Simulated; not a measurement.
A thermal frame of NiSi2 (fluorite type), cell Si64Ni32, with the crystal as the starting point [in the run: it stayed crystalline; mean temperature 302 K (target 300 K); density 4.65 g/cm³, volume +4 % from the start crystal's], from MD with PBE at 300 K. Method: r2SCAN (plane waves, PAW).

```yaml
plane_wave_cutoff: 500 eV
k-points: one point, (1/4, 1/4, 1/4)
Fermi-Dirac width: 0.086 eV
spin: not polarised; no spin-orbit coupling
```

A check of the k-sampling: on the last frame of the same run a denser mesh moved the PBE forces by 0.052 eV/Å rms, the static pressure by -0.06 GPa and the free energy by -6 meV/atom.

```
CELL_PARAMETERS angstrom
     10.94546     0.00000     0.00000
      0.00000    10.94546     0.00000
      0.00000     0.00000    10.94546
ATOMIC_POSITIONS crystal
  Si 0.14177 0.38038 0.35172
  Si 0.13581 0.12826 0.34997
  Si 0.12830 0.12571 0.09532
  Si 0.14652 0.36973 0.10156
  Si 0.38272 0.37316 0.10231
  Si 0.38781 0.13156 0.09931
  Si 0.37933 0.11897 0.35057
  Si 0.38526 0.36739 0.34715
  Ni 0.01257 0.99037 0.97335
  Ni 0.00849 0.25630 0.21931
  Ni 0.26011 0.00952 0.21700
  Ni 0.25361 0.24576 0.96912
  Si 0.13373 0.37447 0.85154
  Si 0.13747 0.12131 0.84584
  Si 0.13532 0.12732 0.60050
  Si 0.12903 0.36715 0.60445
  Si 0.38157 0.37993 0.59958
  Si 0.38804 0.13202 0.59639
  Si 0.38784 0.12174 0.84811
  Si 0.38632 0.36247 0.84836
  Ni 0.00674 0.00282 0.47950
  Ni 0.01355 0.24988 0.72757
  Ni 0.26925 0.00977 0.71482
  Ni 0.25224 0.25249 0.47497
  Si 0.14160 0.88093 0.33955
  Si 0.14315 0.63187 0.35440
  Si 0.13241 0.62007 0.11035
  Si 0.14058 0.87207 0.09646
  Si 0.38822 0.87926 0.10315
  Si 0.38907 0.61976 0.10151
  Si 0.40055 0.63131 0.34704
  Si 0.39872 0.88767 0.33279
  Ni 0.01208 0.50349 0.96606
  Ni 0.01224 0.75307 0.23203
  Ni 0.26724 0.50061 0.23331
  Ni 0.26765 0.75671 0.97889
  Si 0.14750 0.87862 0.83998
  Si 0.14141 0.62972 0.85106
  Si 0.13054 0.62526 0.59526
  Si 0.14969 0.87556 0.59321
  Si 0.39566 0.86633 0.58745
  Si 0.39088 0.62375 0.58790
  Si 0.38774 0.61234 0.85401
  Si 0.39677 0.87421 0.85515
  Ni 0.00889 0.49958 0.47728
  Ni 0.01400 0.75749 0.72181
  Ni 0.24816 0.50265 0.72083
  Ni 0.27508 0.76330 0.46498
  Si 0.63844 0.36959 0.34231
  Si 0.63891 0.12601 0.35605
  Si 0.63455 0.11455 0.10299
  Si 0.64476 0.37872 0.09878
  Si 0.88189 0.36693 0.09066
  Si 0.90260 0.11400 0.10665
  Si 0.89152 0.12017 0.34947
  Si 0.89493 0.37078 0.34727
  Ni 0.50114 0.99831 0.98007
  Ni 0.51243 0.24270 0.23074
  Ni 0.77069 0.99912 0.23290
  Ni 0.75811 0.24587 0.96985
  Si 0.63443 0.36906 0.85392
  Si 0.63781 0.12092 0.85596
  Si 0.63640 0.12362 0.59986
  Si 0.62821 0.38982 0.58872
  Si 0.88718 0.37820 0.60396
  Si 0.87755 0.12215 0.59518
  Si 0.89105 0.12280 0.85941
  Si 0.88305 0.37302 0.84640
  Ni 0.50524 0.00583 0.46951
  Ni 0.50953 0.25752 0.70816
  Ni 0.75162 0.99741 0.72663
  Ni 0.76547 0.25636 0.47003
  Si 0.64252 0.87292 0.34985
  Si 0.64310 0.62857 0.34290
  Si 0.63889 0.62651 0.09629
  Si 0.63338 0.87874 0.09669
  Si 0.88739 0.86434 0.10480
  Si 0.89539 0.61641 0.09741
  Si 0.89323 0.62839 0.34895
  Si 0.89138 0.87468 0.35397
  Ni 0.51448 0.48827 0.97526
  Ni 0.51576 0.75672 0.20810
  Ni 0.76880 0.50075 0.21312
  Ni 0.76583 0.74420 0.98217
  Si 0.64275 0.86788 0.84857
  Si 0.64229 0.62262 0.86067
  Si 0.64153 0.61913 0.59605
  Si 0.62820 0.87146 0.59846
  Si 0.87410 0.87837 0.59951
  Si 0.88420 0.62752 0.60563
  Si 0.88786 0.62697 0.84667
  Si 0.88265 0.87117 0.85173
  Ni 0.51393 0.50774 0.46226
  Ni 0.51301 0.74475 0.72879
  Ni 0.75753 0.49525 0.73376
  Ni 0.77421 0.74156 0.47868
```

Q: Give the forces on all atoms (eV/Å), the static pressure (no kinetic part).

A: 
```tsv
atom	Fx Fy Fz
Si1	-0.675 -0.098 0.064
Si2	-0.330 -0.189 -0.152
Si3	0.958 -0.127 0.054
Si4	-0.835 0.621 -0.206
Si5	0.538 -0.253 0.023
Si6	-0.299 -0.280 -0.162
Si7	0.252 1.091 0.028
Si8	0.255 0.323 0.437
Ni9	0.123 0.049 -0.034
Ni10	0.858 -0.458 0.184
Ni11	-0.332 -0.180 0.266
Ni12	0.757 0.084 0.271
Si13	0.171 0.262 -0.285
Si14	-0.228 -0.249 -0.009
Si15	0.026 -0.240 -0.030
Si16	0.258 0.677 -0.397
Si17	-0.101 0.143 -0.507
Si18	-0.261 -0.351 -0.383
Si19	0.246 0.285 -0.099
Si20	-0.171 0.790 -0.246
Ni21	0.695 -0.246 -0.274
Ni22	-0.831 -0.688 0.117
Ni23	-0.059 -0.994 0.551
Ni24	0.726 -0.128 -0.038
Si25	-0.029 0.135 0.781
Si26	-0.135 -0.383 0.041
Si27	0.572 0.371 -0.696
Si28	-0.237 0.054 0.160
Si29	-0.653 0.003 -0.514
Si30	-0.029 0.265 -0.291
Si31	-0.726 0.310 -0.612
Si32	-0.803 -0.875 0.515
Ni33	0.223 -0.506 0.587
Ni34	0.522 -0.394 -0.496
Ni35	-0.342 0.162 -0.574
Ni36	-0.202 -1.028 -0.171
Si37	-0.086 -0.157 0.401
Si38	-0.256 0.089 -0.055
Si39	0.502 0.468 0.152
Si40	-0.712 0.247 0.088
Si41	-0.120 1.002 1.318
Si42	-0.514 0.163 0.739
Si43	-0.122 0.614 -0.229
Si44	-0.855 -0.364 -0.833
Ni45	0.215 0.015 -0.115
Ni46	-0.036 -0.094 -0.088
Ni47	1.092 -0.194 -0.081
Ni48	-0.549 -0.902 -0.574
Si49	0.237 0.586 0.166
Si50	0.145 -0.063 -0.461
Si51	0.391 0.654 0.201
Si52	-0.500 -0.822 0.154
Si53	0.506 0.537 0.235
Si54	-1.478 0.251 -0.492
Si55	-0.124 0.951 0.208
Si56	-0.612 0.673 0.009
Ni57	1.269 0.631 -0.553
Ni58	-0.109 0.247 -0.573
Ni59	-0.546 -0.243 -0.650
Ni60	0.435 -0.465 0.889
Si61	0.059 -0.099 -0.680
Si62	-0.609 0.154 -0.595
Si63	-0.128 0.478 -0.179
Si64	0.787 -1.157 0.499
Si65	-0.235 -0.268 -0.197
Si66	0.312 0.329 0.673
Si67	-0.245 -0.138 -0.798
Si68	0.256 -0.227 0.386
Ni69	1.027 -0.644 0.284
Ni70	0.450 -0.180 1.027
Ni71	0.373 0.148 -0.063
Ni72	-0.113 -0.252 0.464
Si73	0.031 0.055 0.083
Si74	0.141 -0.148 -0.265
Si75	-0.160 -0.431 0.267
Si76	0.956 0.069 -0.255
Si77	0.176 0.542 -0.103
Si78	-0.252 0.643 0.201
Si79	-0.251 -0.732 -0.049
Si80	-0.094 -0.249 0.072
Ni81	-0.597 0.342 0.418
Ni82	0.148 -0.560 1.376
Ni83	-0.267 0.029 1.052
Ni84	0.011 0.506 -0.560
Si85	-0.558 0.121 0.583
Si86	-0.626 -0.269 -0.661
Si87	-0.199 0.425 0.479
Si88	0.445 0.021 -0.206
Si89	1.093 0.068 0.315
Si90	0.519 -0.609 0.124
Si91	0.270 0.076 0.067
Si92	0.337 0.159 -0.336
Ni93	0.099 -0.680 0.090
Ni94	0.135 -0.395 -0.225
Ni95	0.179 0.453 -0.551
Ni96	-1.548 0.633 -0.495
```
- static pressure (no kinetic part) = -5.63 GPa
